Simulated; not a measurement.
# SiO2: response to strain

The reference is SiO2 in the rutile structure (space group P4_2/mnm, No. 136; a = 4.1945 Å, c = 2.6785 Å).

Strains are applied to the cell and any free atomic positions relax.

Level of theory: PBEsol/PAW, scalar-relativistic without spin-orbit coupling.

Notes on the quantities. energy relative to the base: free energy F; pressure: mean of the normal stresses, compression positive.

| variant | energy relative to the base | pressure | band gap | volume per atom | electron mass |
|---|---|---|---|---|---|
| base | 0 meV/atom | 0.00 GPa | 5.35 eV | 7.85 Å³ | 0.37 mₑ along c, 0.47 mₑ across (at Γ) |
| isotropic strain −3.00 % | +66 meV/atom | ? | ? | 7.17 Å³ | 0.26 mₑ along c, 0.87 mₑ across (at Γ) |
| isotropic strain −2.40 % | ? | 25.51 GPa | 6.59 eV | 7.30 Å³ | 0.43 mₑ along c, 0.56 mₑ across (at Γ) |
| isotropic strain −1.80 % | +23 meV/atom | 18.33 GPa | 6.27 eV | 7.44 Å³ | 0.41 mₑ along c, 0.53 mₑ across (at Γ) |
| isotropic strain −1.20 % | +9.9 meV/atom | 11.71 GPa | 5.96 eV | 7.57 Å³ | 0.40 mₑ along c, 0.51 mₑ across (at Γ) |
| isotropic strain −0.60 % | +2.4 meV/atom | 5.61 GPa | 5.65 eV | 7.71 Å³ | 0.38 mₑ along c, 0.49 mₑ across (at Γ) |

Some entries are withheld; estimate them.


- isotropic strain −3.00 %, pressure: 33.29 GPa
- isotropic strain −3.00 %, band gap: 6.85 eV
- isotropic strain −2.40 %, energy relative to the base: +41 meV/atom

Masses are band curvatures over ±0.01 Å⁻¹ around the edge. Their jump between −2.40 % and −3.00 % points to a different conduction band becoming the lowest at Γ, which also slows the rise of the gap. Whether these cells are dynamically stable was not tested.
